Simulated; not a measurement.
An input (PBE, no SOC, earlier PAW set):

Input:
```yaml
crystal:
  lattice:
    - [4.2819304977, 0, 0]
    - [-2.1409652488, 3.7082605882, 0]
    - [0, 0, 5.0443948014]
  atoms:
    - { symbol: Zn, position: [0.6666666667, 0.3333333333, 0.25] }
    - { symbol: Zn, position: [0.3333333333, 0.6666666667, 0.75] }
    - { symbol: Mo, position: [0.6666666667, 0.3333333333, 0.75] }
    - { symbol: Mo, position: [0.3333333333, 0.6666666667, 0.25] }
basis: { ecutwfc: 420, ecutrho_ratio: 4, xc_grid: 2, fft_grid_basis: typed }
kpoints: { mp_grid: { grid: [13, 13, 9] } }
hamiltonian:
  xc: pbe
  dispersion: none
  pseudopotentials: { paw: { folder: ./paw }, kind: paw }
scf: { occupations: { method: fermi_dirac, width: 0.05 }, convergence: { dr2_threshold: 0.0000000004 } }
output: { forces: true, stress: true }
checkpoint: { write: state.ck, write_every: 1000 }
```

Q: Which symmetry and how many k-points will the program report, and about how many plane waves at Γ?

A: Space group P63/mmc (ITA 194) with 24 operations, k-points 105 of 1521, and 1523 plane waves at Γ.

Stability against distortions was not tested. All final runs are without spin polarisation. The cell was made from ZnS by this change: S → Mo; the result is a hypothetical phase, not in the database extracts checked. ZnMo (to P6_3/mmc) changed shape or symmetry markedly on relaxing and may have left the parent's structure type.
